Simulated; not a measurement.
Take Rb in the bcc (W type) structure (space group Im-3m, No. 229; a = 5.7485 Å) as the base.

The other end (x = 1) is H in the bcc (W type) structure (space group Im-3m, No. 229): 2.93 Å³/atom, gap zero. This is a hypothetical metal of single H atoms; real hydrogen forms H₂ molecules, which lie far lower in energy.

Method: r2SCAN, no spin-orbit coupling, all runs without spin polarisation.

Before the change:

```
Quantity            Value
---------------  --------
Volume per atom  94.98 Å³
```

One thing is altered: H replaces 75.0 % of the Rb, ordered in a cell of 4 atoms (starting symmetry R-3m) and fully relaxed.

Tabulated Pauling electronegativity and covalent radius: Rb 0.82, 2.20 Å; H 2.20, 0.31 Å.

Starting cell:

```xyz
4
Lattice="-1.8648 1.8648 1.8648 -1.8648 -5.5944 1.8648 5.5944 1.8648 1.8648" Properties=species:S:1:pos:R:3 pbc="T T T"
H      0.0000     0.0000     0.0000
H      3.7296     0.0000     3.7296
Rb     1.8648    -1.8648     1.8648
H      1.8648     1.8648     1.8648
```

Question: Predict the new volume per atom.

Answer: The volume per atom shrinks by 79.78 Å³ to 15.20 Å³. The cell doesn't stay bcc: it relaxes to Im-3m, with Rb and H together on a simple cubic lattice and the H atoms unpaired, 2.48 Å apart. This RbH₃ is a hypothetical crystal held by its symmetry.

Question: How does this affect the mixing energy?

Answer: The mixing energy amounts to -0.03 eV/atom (to 0.01 eV only: unlike meshes or grids). It is taken against bcc Rb and the hypothetical bcc H, so its sign doesn't mean that the compound is stable against Rb and H₂ gas.

Each x is one ordered arrangement in a small cell, which overstates ordering effects compared with a random alloy. No symmetry-breaking start was tried, so stability is untested.
